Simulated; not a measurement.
Start of a relaxation of In-slab on GaN-ML (a run towards one local minimum of the spacing) (facing In atop N, held by symmetry; GaN-ML a predicted or substrate-bound sheet, here free; layers strained to one cell):

```xyz
6
Lattice="3.2070 0.0000 0.0000 -1.6035 2.7774 0.0000 0.0000 0.0000 29.2410" Properties=species:S:1:pos:R:3 pbc="T T T"
Ga     0.0000     1.8516     9.0000
N      1.6035     0.9258     9.0000
In     1.6035     0.9258    12.1000
In     0.0000     1.8516    14.8136
In     0.0000     0.0000    17.5271
In     1.6035     0.9258    20.2406
```

Method: PBE+D3(BJ) (plane waves to 420 eV, PAW). No spin–orbit coupling. Its k-point mesh 15×15×1, Fermi–Dirac width 0.05 eV. A dipole correction is on.

Held fixed: the whole cell; x and y of atoms 5, 6 are held; free forces relaxed under 0.012 eV/Å.

Problem. What does it relax into, and how much energy is released?

Solution. The energy falls by 0.041 eV, and the end has space group P3m1, which the start had and the run cannot lower; the largest move of an atom within the cell is 0.254 Å (In6).

```xyz
6
Lattice="3.2070 0.0000 0.0000 -1.6035 2.7774 0.0000 0.0000 0.0000 29.2410" Properties=species:S:1:pos:R:3 pbc="T T T"
Ga     0.0000     1.8516     8.8405
N      1.6035     0.9258     8.7888
In     1.6035     0.9258    12.0112
In     0.0000     1.8516    14.8879
In     0.0000     0.0000    17.6583
In     1.6035     0.9258    20.4946
```
